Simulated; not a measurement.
Given:

A slab with vacuum along the third vector:

```
CELL_PARAMETERS angstrom
      4.52337     0.00000     0.00000
      0.00000     5.49448     0.00000
      0.00000     0.00000    28.00000
ATOMIC_POSITIONS crystal
  O  0.71438 0.54380 0.29161
  O  0.78562 0.04380 0.29161
  Ru 0.97236 0.31479 0.31790
  Ru 0.52764 0.81479 0.31790
  O  0.20309 0.61498 0.34449
  O  0.29691 0.11498 0.34449
  O  0.69678 0.85384 0.38107
  O  0.80322 0.35384 0.38107
  Ru 0.00442 0.64430 0.40786
  Ru 0.49558 0.14430 0.40786
  O  0.19339 0.93796 0.43647
  O  0.30661 0.43796 0.43647
  O  0.69268 0.17275 0.47197
  O  0.80732 0.67275 0.47197
  Ru 0.00000 0.96674 0.50000
  Ru 0.50000 0.46674 0.50000
  O  0.19268 0.26073 0.52803
  O  0.30732 0.76073 0.52803
  O  0.69339 0.49551 0.56353
  O  0.80661 0.99551 0.56353
  Ru 0.99558 0.28918 0.59214
  Ru 0.50442 0.78918 0.59214
  O  0.19678 0.57963 0.61893
  O  0.30322 0.07963 0.61893
  O  0.70309 0.81850 0.65551
  O  0.79691 0.31850 0.65551
  Ru 0.02764 0.61869 0.68210
  Ru 0.47236 0.11869 0.68210
  O  0.21438 0.88968 0.70839
  O  0.28562 0.38968 0.70839
```

Set-up: 30 atoms, O20Ru10, 11.8 Å thick at the start; mesh 8x7x1; 0.1 eV smearing; dipole correction on; all atoms relaxed; start symmetry kept, larger cells not searched; no spin, no spin-orbit, no U.

**Question.** Give the surface energy (mean of both faces) at the level the program with PBE.

**Answer.** 76 meV/Å^2

**Question.** Give the work function of the top face at the level PBE.

**Answer.** 5.17 eV
